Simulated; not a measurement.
**A computed series for KNbO3: response to strain**

Base system: KNbO$_{3}$ in the cubic perovskite structure (space group Pm-3m, No. 221; a = 3.9963 Å). Axes: x, y, z lie along the cube axes.

Strains are applied to the cell and any free atomic positions relax; under biaxial strain the out-of-plane vector relaxes too.

All numbers come from r2SCAN (PAW; 500 eV plane waves; without spin-orbit coupling), earlier PAW set.

Notes on the quantities. pressure: mean of the normal stresses, compression positive.

| change | pressure | band gap | gap character |
|---|---|---|---|
| base | 0.01 GPa | 1.95 eV | indirect, R → Γ |
| biaxial strain −0.99 %, plane normal [001], relaxed out of plane | 3.32 GPa | 1.98 eV | indirect, A → Γ |
| biaxial strain +0.66 %, plane normal [001], relaxed out of plane | -2.01 GPa | 1.91 eV | indirect, A → Γ |
| biaxial strain +1.98 %, plane normal [001], relaxed out of plane | -5.58 GPa | 1.83 eV | indirect, A → Γ |
| biaxial strain +1.19 %, plane normal [110], relaxed out of plane | … | … | indirect, T → Γ |
| isotropic strain −1.17 % | 7.46 GPa | 2.04 eV | indirect, R → Γ |
| isotropic strain +1.50 % | -7.89 GPa | 1.84 eV | indirect, R → Γ |
| isotropic strain +5.32 % | -21.38 GPa | 1.57 eV | indirect, R → Γ |

Task: What belongs in the blanks?

Result: 
- biaxial strain +1.19 %, plane normal [110], relaxed out of plane, pressure: -2.97 GPa
- biaxial strain +1.19 %, plane normal [110], relaxed out of plane, band gap: 1.87 eV

Whether these cells are dynamically stable was not tested. Many cubic perovskites are stable only at high temperature; tilts and polar distortions were not tested. This is not the structure that KNbO3 has at room temperature and ambient pressure. k-point labels follow each cell's own Brillouin zone.
